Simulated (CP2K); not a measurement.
## Sensitivity of a calculation on La3AlN (Pm-3m, 5 atoms in the cell) to its settings

```
CELL_PARAMETERS angstrom
      5.03584     0.00000     0.00000
      0.00000     5.03584     0.00000
      0.00000     0.00000     5.03584
ATOMIC_POSITIONS crystal
  La 0.50000 0.50000 0.00000
  La 0.00000 0.50000 0.50000
  La 0.50000 0.00000 0.50000
  Al 0.00000 0.00000 0.00000
  N  0.50000 0.50000 0.50000
```

Base run A: PBEsol, GPW, DZVP-MOLOPT-SR-GTH basis, GTH-PBE potentials (GTH_POTENTIALS) run with CP2K 2026.2, self-consistent single point.

Its settings: CUTOFF = 500 Ry; REL_CUTOFF = 50 Ry; SMEAR/METHOD = GAUSSIAN; SIGMA = 0.1 eV; KPOINTS/SCHEME = MONKHORST-PACK 4 4 4; XC_FUNCTIONAL = PBE:PBESOL; La/BASIS_SET = DZVP-MOLOPT-SR-GTH-q11; La/POTENTIAL = GTH-PBE-q11; Al/BASIS_SET = DZVP-MOLOPT-SR-GTH-q3; Al/POTENTIAL = GTH-PBE-q3; N/BASIS_SET = DZVP-MOLOPT-SR-GTH-q5; N/POTENTIAL = GTH-PBE-q5; METHOD = GPW; EPS_DEFAULT = 1e-10; NGRIDS = 5; SCF_GUESS = ATOMIC; EPS_SCF = 1e-07; MAX_SCF = 100; ADDED_MOS = 8; MIXING/METHOD = BROYDEN_MIXING.

The starting cell comes from a database of computed structures (which also holds hypothetical and non-ambient phases and stackings), without a prior relaxation at this level. Its lattice was rescaled by a random factor within 2.5 % of one. Values carry the incompleteness of an atom-centred basis. The potentials were made for another functional than the one used.

ΔF is the free energy per atom less that of run A. A dash stands where there is no value to compare (another energy zero or no entropy term, no result, no spin, no clean gap, or a mesh too coarse for one). Absolute energies have different zeros for different potentials, functionals, Hubbard and dispersion terms and are not compared across them.

Runs:
- B: SIGMA: 0.1 eV → 0.03 eV; KPOINTS/SCHEME: MONKHORST-PACK 4 4 4 → MACDONALD 5 5 5 0.1 0.1 0.1
- C: ADDED_MOS: 8 → 1
- D: PAIR_POTENTIAL/TYPE: default → DFTD3(BJ); REFERENCE_FUNCTIONAL: default → PBEsol; R_CUTOFF: default → 15 angstrom; CALCULATE_C9_TERM: default → T [PBEsol-D3(BJ)+ATM]
- E: FULL_GRID: default → T
- F: EPS_SCF: 1e-07 → 0.01
- G: KPOINTS/SCHEME: MONKHORST-PACK 4 4 4 → MONKHORST-PACK 6 6 6
- H: EPS_SCF: 1e-07 → 1e-05
- I: MIXING/ALPHA: 0.2 → 0.05

| run | ΔF (meV/atom) | pressure (GPa) | k-points |
|---|---|---|---|
| A | 0.00 | 1.92 | 32 |
| B | -11.4 | 1.59 | 63 |
| C | 0.00 | 1.92 | 32 |
| D | – | -0.51 | 32 |
| E | 0.00 | 1.92 | 64 |
| F | 0.01 | 1.87 | 32 |
| G | -10.3 | 1.73 | 108 |
| H | 0.00 | 1.92 | 32 |
| I | 0.00 | 1.92 | 32 |

Run B against A: The free energy goes down by 11.4 meV/atom and the pressure goes from 1.92 to 1.59 GPa.

Run G against A: The free energy drops by 10.3 meV/atom and the pressure goes from 1.92 to 1.73 GPa.
